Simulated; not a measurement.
# Hypothetical CdI2 type HfO2: holes 2.0×10^22 cm⁻³

Base system: HfO2 in the CdI2 type structure (space group P-3m1, No. 164; a = 3.2266 Å, c = 4.5562 Å; a hypothetical phase, not in the database extracts checked; layered, stacked along the Cartesian z axis).

One thing is altered: 0.822 holes added to each cell, a density of 2.0×10^22 cm⁻³, with a uniform compensating background at fixed cell and a 300 K Fermi–Dirac width.

The values are results of Kohn–Sham DFT with the r2SCAN+rVV10 functional, run with PAW and 500 eV plane waves, no spin-orbit coupling, not measurements. Settings: 21×21×13 k-points, 0.0259 eV Fermi–Dirac smearing.

| quantity | base | changed | shift |
|---|---|---|---|
| gap between the host's bands | 4.92 eV | 5.70 eV | +0.78 eV |
| gap character | indirect, K–Γ (71 % along) → K | indirect, K–Γ (71 % along) → M | – |
| largest internal atomic displacement | – | 0.012 Å | – |
| Fermi level relative to the doped band's edge (positive inside the band; to 0.05 eV) | – | +0.25 eV | – |

Carriers are added with a uniform compensating background; total energy and stress of such cells depend on the potential's zero and are not compared; many-body gap narrowing is missing at this level. Both cells were run without spin polarisation; holes this dense in O 2p bands can turn magnetic, which was not tried and could change the doped values. With Hf present, leaving out spin-orbit coupling can change the band edges. No phonon test of stability was made.
